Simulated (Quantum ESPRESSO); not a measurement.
# Quantum ESPRESSO run on TePIr (Pbca, 24 atoms in the cell): self-consistent single point

Method: PBEsol, PSlibrary PAW (PBE) pseudopotentials (plane waves; Quantum ESPRESSO).

Input as run:

```fortran
&CONTROL
  calculation = 'scf',
  prefix = 'scf',
  outdir = './tmp/',
  pseudo_dir = './',
  tprnfor = .true.,
  tstress = .true.,
/
&SYSTEM
  ibrav = 8,
  A = 6.1061100000,
  B = 6.1100600000,
  C = 12.3721900000,
  nat = 24,
  ntyp = 3,
  ecutwfc = 40,
  ecutrho = 400,
  occupations = 'fixed',
  nbnd = 82,
  input_dft = 'pbesol',
/
&ELECTRONS
  conv_thr = 1.0d-10,
/
ATOMIC_SPECIES
Te   127.6000  Te.pbe-n-kjpaw_psl.1.0.0.UPF
P     30.9738  P.pbe-n-kjpaw_psl.1.0.0.UPF
Ir   192.2170  Ir.pbe-n-kjpaw_psl.1.0.0.UPF
ATOMIC_POSITIONS {crystal}
Te    0.3780200000    0.2936300000    0.4269900000
Te    0.6219800000    0.7063700000    0.5730100000
Te    0.1219800000    0.7063700000    0.9269900000
Te    0.8780200000    0.2936300000    0.0730100000
Te    0.8780200000    0.2063700000    0.5730100000
Te    0.1219800000    0.7936300000    0.4269900000
Te    0.6219800000    0.7936300000    0.0730100000
Te    0.3780200000    0.2063700000    0.9269900000
P     0.6237200000    0.0495600000    0.3097300000
P     0.3762800000    0.9504400000    0.6902700000
P     0.8762800000    0.9504400000    0.8097300000
P     0.1237200000    0.0495600000    0.1902700000
P     0.1237200000    0.4504400000    0.6902700000
P     0.8762800000    0.5495600000    0.3097300000
P     0.3762800000    0.5495600000    0.1902700000
P     0.6237200000    0.4504400000    0.8097300000
Ir    0.4780000000    0.1801500000    0.1411800000
Ir    0.5220000000    0.8198500000    0.8588200000
Ir    0.0220000000    0.8198500000    0.6411800000
Ir    0.9780000000    0.1801500000    0.3588200000
Ir    0.9780000000    0.3198500000    0.8588200000
Ir    0.0220000000    0.6801500000    0.1411800000
Ir    0.5220000000    0.6801500000    0.3588200000
Ir    0.4780000000    0.3198500000    0.6411800000
K_POINTS {automatic}
3 3 2  0 0 0
```

Log, with long lists cut:

```
     file Te.pbe-n-kjpaw_psl.1.0.0.UPF: wavefunction(s)  5S 5P renormalized
     file P.pbe-n-kjpaw_psl.1.0.0.UPF: wavefunction(s)  3S 3P renormalized
     file Ir.pbe-n-kjpaw_psl.1.0.0.UPF: wavefunction(s)  6P 5D renormalized
     G-vector sticks info
     --------------------
     sticks:   dense  smooth     PW     G-vecs:    dense   smooth      PW
     Sum        4237    1693    465               420785   106507   15225

     bravais-lattice index     =            8
     lattice parameter (alat)  =      11.5389  a.u.
     unit-cell volume          =    3114.9658 (a.u.)^3
     number of atoms/cell      =           24
     number of atomic types    =            3
     number of electrons       =       160.00
     number of Kohn-Sham states=           82
     kinetic-energy cutoff     =      40.0000  Ry
     charge density cutoff     =     400.0000  Ry
     scf convergence threshold =      1.0E-10
     mixing beta               =       0.7000
     number of iterations used =            8  plain     mixing
     Exchange-correlation= PBESOL
                           (   1   4  10   8   0   0   0)

     crystal axes: (cart. coord. in units of alat)
               a(1) = (   1.000000   0.000000   0.000000 )
               a(2) = (   0.000000   1.000647   0.000000 )
               a(3) = (   0.000000   0.000000   2.026198 )

     reciprocal axes: (cart. coord. in units 2 pi/alat)
               b(1) = (  1.000000  0.000000  0.000000 )
               b(2) = (  0.000000  0.999354  0.000000 )
               b(3) = (  0.000000  0.000000  0.493535 )

     ./Te.pbe-n-kjpaw_psl.1.0.0.UPF
     Pseudo is Projector augmented-wave + core cor, Zval =  6.0
     Shape of augmentation charge: PSQ
     Using radial grid of 1245 points,  6 beta functions with:
     Q(r) pseudized with 0 coefficients

     ./P.pbe-n-kjpaw_psl.1.0.0.UPF
     Pseudo is Projector augmented-wave + core cor, Zval =  5.0
   [... lines left out ...]
        21        Ir     tau(  21) = (   0.9780000   0.3200569   1.7401397  )
        22        Ir     tau(  22) = (   0.0220000   0.6805900   0.2860587  )
        23        Ir     tau(  23) = (   0.5220000   0.6805900   0.7270405  )
        24        Ir     tau(  24) = (   0.4780000   0.3200569   1.2991579  )

     number of k points=     8
                       cart. coord. in units 2pi/alat
        k(    1) = (   0.0000000   0.0000000   0.0000000), wk =   0.1111111
        k(    2) = (   0.0000000   0.0000000  -0.2467675), wk =   0.1111111
        k(    3) = (   0.0000000   0.3331178   0.0000000), wk =   0.2222222
        k(    4) = (   0.0000000   0.3331178  -0.2467675), wk =   0.2222222
        k(    5) = (   0.3333333   0.0000000   0.0000000), wk =   0.2222222
        k(    6) = (   0.3333333   0.0000000  -0.2467675), wk =   0.2222222
        k(    7) = (   0.3333333   0.3331178   0.0000000), wk =   0.4444444
        k(    8) = (   0.3333333   0.3331178  -0.2467675), wk =   0.4444444

     Dense  grid:   420785 G-vectors     FFT dimensions: (  80,  80, 150)

     Smooth grid:   106507 G-vectors     FFT dimensions: (  48,  48,  96)

     Initial potential from superposition of free atoms

     starting charge     159.9959, renormalised to     160.0000
     Self-consistent Calculation

     iteration #  1     ecut=    40.00 Ry     beta= 0.70
     Davidson diagonalization with overlap
     ethr =  1.00E-02,  avg # of iterations =  2.0

     total energy              =   -8982.50784647 Ry
     estimated scf accuracy    <       1.83755424 Ry

     iteration #  2     ecut=    40.00 Ry     beta= 0.70
     Davidson diagonalization with overlap
     ethr =  1.15E-03,  avg # of iterations =  8.1

     total energy              =   -8982.90862353 Ry
     estimated scf accuracy    <       6.31724766 Ry

     iteration #  3     ecut=    40.00 Ry     beta= 0.70
     Davidson diagonalization with overlap
     ethr =  1.15E-03,  avg # of iterations =  3.8

     total energy              =   -8983.49985602 Ry
     estimated scf accuracy    <       0.43574572 Ry

   [... 23 blocks of this kind left out ...]

     iteration # 27     ecut=    40.00 Ry     beta= 0.70
     Davidson diagonalization with overlap
     ethr =  1.50E-12,  avg # of iterations =  2.9

     total energy              =   -8983.83393252 Ry
     estimated scf accuracy    <          8.1E-09 Ry

     iteration # 28     ecut=    40.00 Ry     beta= 0.70
     Davidson diagonalization with overlap
     ethr =  1.50E-12,  avg # of iterations =  6.1
     End of self-consistent calculation

          k = 0.0000 0.0000 0.0000 ( 13307 PWs)   bands (ev):

    -3.3245  -2.6951  -2.3387  -1.4324  -1.2529  -1.2180  -1.1405  -0.9238
     0.6321   0.6584   0.6990   0.8753   0.8995   1.0717   1.3671   1.6169
     4.2826   4.4687   4.7164   4.7761   4.8475   4.9083   5.2771   5.2784
     5.2792   5.4011   5.5542   5.6965   5.7718   5.9696   6.1031   6.2188
     6.2548   6.2611   6.4440   6.4967   6.5460   6.5971   6.6861   6.7277
     6.9297   6.9870   6.9964   7.0505   7.1340   7.1372   7.1808   7.3838
     7.4627   7.6334   8.1143   8.1652   8.2404   8.3479   8.4577   8.4649
     8.4689   8.5826   8.7268   8.7408   8.7592   8.7698   8.8527   8.8680
     8.9510   8.9611   9.0415   9.0995   9.1876   9.3134   9.3446   9.3519
     9.5239   9.8326   9.8331   9.8870   9.9127  10.1540  10.4832  10.8591
    11.9765  12.1367

          k = 0.0000 0.0000-0.2468 ( 13312 PWs)   bands (ev):

    -3.1196  -3.1196  -1.7788  -1.7788  -1.2134  -1.2134  -1.0688  -1.0688
     0.6649   0.6649   0.8360   0.8360   0.8909   0.8909   1.5369   1.5369
     4.3525   4.3525   4.7483   4.7483   4.8281   4.8281   5.3110   5.3110
     5.6331   5.6331   5.7187   5.7187   5.9308   5.9308   5.9499   5.9499
     6.1215   6.1215   6.2720   6.2720   6.3900   6.3900   6.6479   6.6479
     6.8944   6.8944   7.0583   7.0583   7.2500   7.2500   7.4825   7.4825
     7.8463   7.8463   7.9746   7.9746   8.1246   8.1246   8.5435   8.5435
     8.5866   8.5866   8.7700   8.7700   8.7825   8.7825   8.8969   8.8969
     8.9323   8.9323   9.1879   9.1879   9.2426   9.2426   9.3255   9.3255
     9.7080   9.7080   9.8169   9.8169  10.1490  10.1490  10.2818  10.2818
    12.0543  12.0543

   [... 6 blocks of this kind left out ...]

     highest occupied, lowest unoccupied level (ev):    10.8591   11.7180

!    total energy              =   -8983.83393252 Ry
     estimated scf accuracy    <          3.5E-12 Ry

     The total energy is the sum of the following terms:
     one-electron contribution =     142.68001605 Ry
     hartree contribution      =      67.74528139 Ry
     xc contribution           =    -354.78172611 Ry
   [... lines left out ...]
     atom   12 type  2   force =     0.00018557    0.00081460    0.00123122
     atom   13 type  2   force =     0.00018557   -0.00081460    0.00123122
     atom   14 type  2   force =    -0.00018557    0.00081460   -0.00123122
     atom   15 type  2   force =    -0.00018557    0.00081460    0.00123122
     atom   16 type  2   force =     0.00018557   -0.00081460   -0.00123122
     atom   17 type  3   force =    -0.00134960   -0.00540303    0.00794417
     atom   18 type  3   force =     0.00134960    0.00540303   -0.00794417
     atom   19 type  3   force =     0.00134960    0.00540303    0.00794417
     atom   20 type  3   force =    -0.00134960   -0.00540303   -0.00794417
     atom   21 type  3   force =    -0.00134960    0.00540303   -0.00794417
     atom   22 type  3   force =     0.00134960   -0.00540303    0.00794417
     atom   23 type  3   force =     0.00134960   -0.00540303   -0.00794417
     atom   24 type  3   force =    -0.00134960    0.00540303    0.00794417

     Total force =     0.029424     Total SCF correction =     0.000004

          total   stress  (Ry/bohr**3)                   (kbar)     P=      -52.04
  -0.00035797   0.00000000   0.00000000          -52.66        0.00        0.00
   0.00000000  -0.00033548   0.00000000            0.00      -49.35        0.00
   0.00000000   0.00000000  -0.00036776            0.00        0.00      -54.10

   JOB DONE.
```

The run converged in 28 iterations.

The starting cell comes from a database of computed structures (which also holds hypothetical and non-ambient phases and stackings), without a prior relaxation at this level. Spin-orbit coupling is off. With a pressure of about -5 GPa the cell is away from its equilibrium volume at this level.

Cost on one core of a shared machine: roughly 30 min.
